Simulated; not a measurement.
This concerns the energy of one form of ScAlN2 over another. The value is E(A) − E(B), in meV per atom.

A: ScAlN2 (P3m1), 8 atoms in the cell; this is a structure built by hand that this text hasn't matched to a measured one, k-point mesh 12×12×4 on the run's own vectors.
```yaml
crystal:
  lattice:
    - [3.32250, 0.00000, 0.00000]
    - [-1.66125, 2.87737, 0.00000]
    - [0.00000, 0.00000, 10.49299]
  atoms:
    - { symbol: Al, position: [0.00000, 0.00000, 0.00934] }
    - { symbol: N, position: [0.33333, 0.66667, 0.05624] }
    - { symbol: Al, position: [0.33333, 0.66667, 0.23809] }
    - { symbol: N, position: [0.00000, 0.00000, 0.28781] }
    - { symbol: Sc, position: [0.00000, 0.00000, 0.49343] }
    - { symbol: N, position: [0.33333, 0.66667, 0.56132] }
    - { symbol: Sc, position: [0.33333, 0.66667, 0.76497] }
    - { symbol: N, position: [0.00000, 0.00000, 0.82880] }
```

B: ScAlN2 (P3m1), 4 atoms in the cell; this is a structure built by hand that this text hasn't matched to a measured one, k-point mesh 12×12×8 on the run's own vectors.
```yaml
crystal:
  lattice:
    - [3.33999, 0.00000, 0.00000]
    - [-1.66999, 2.89251, 0.00000]
    - [0.00000, 0.00000, 5.19527]
  atoms:
    - { symbol: Al, position: [0.00000, 0.00000, 0.99878] }
    - { symbol: N, position: [0.33333, 0.66667, 0.09514] }
    - { symbol: Sc, position: [0.33333, 0.66667, 0.51153] }
    - { symbol: N, position: [0.00000, 0.00000, 0.63455] }
```

Computed with an electronic-structure code (plane waves, PAW), the program's default PAW set, cutoff 420 eV, 500 eV for r2SCAN. The structures are at rest with PBE; other levels are single points on them. HSE06 runs on coarser k-point meshes, mended by the PBE difference between the two meshes. Neutral cells; Fermi-Dirac smearing of at most 0.05 eV in the solids, energies taken to zero width. The lattices are those relaxed with PBE, so at other levels the solids can be strained, which adds to the spread. A dispersion term (D3(BJ), or D4 for r2SCAN) was computed beside these levels and is taken off wherever the name lacks it. No zero-point or thermal terms. Cells are local rest points, mostly with their start's symmetry.

Give the value at the level r2SCAN.

-12 meV/atom for A less B, so ScAlN2 (P3m1) (A) lies lower.

What do the other levels give, and how wide is the spread?


| Functional | value (meV/atom) | less r2SCAN |
|---|---|---|
| PBE | -13 | -1 |
| HSE06 | -12 | 0 |

The levels span only 1 meV/atom, too little to tell them apart.

The program is an electronic-structure code.
